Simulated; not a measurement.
Take KNbO3 in the cubic perovskite structure (space group Pm-3m, No. 221; a = 3.986 Å) as the base. Axes: x, y, z lie along the cube axes.

It is then changed as follows: uniaxial strain ε_yy = −5.80 %, all other strain components held at zero, atoms relaxed at fixed cell.

Levels (PAW): PBEsol (420 eV, no SOC); r2SCAN (500 eV, without spin-orbit coupling); HSE06 (420 eV, no spin-orbit coupling).

One geometry, relaxed with PBEsol, under each level:

| level | band gap | lowest conduction level above the VBM at special points | pressure |
|---|---|---|---|
| PBEsol | 1.55 eV | Γ 1.55 eV; X 1.73 eV; Z 1.76 eV; M 4.33 eV | 14.49 GPa |
| r2SCAN | 2.00 eV | Γ 2.00 eV; X 2.17 eV; Z 2.20 eV; M 4.71 eV | 16.71 GPa |
| HSE06 | 2.90 eV | Γ 2.90 eV; X 3.06 eV; Z 3.11 eV | – |

Single points use the geometry relaxed with PBEsol. Their cutoffs differ, which shifts pressures a little. HSE06 was sampled on its mesh, a few special points and the semilocal edge points, so its gap is an upper bound. Stability against distortions was not tested. Many cubic perovskites are stable only at high temperature; tilts and polar distortions were not tested. This is not the structure that KNbO3 has at room temperature and ambient pressure. Labels are those of the standard path for the cell's own space group.
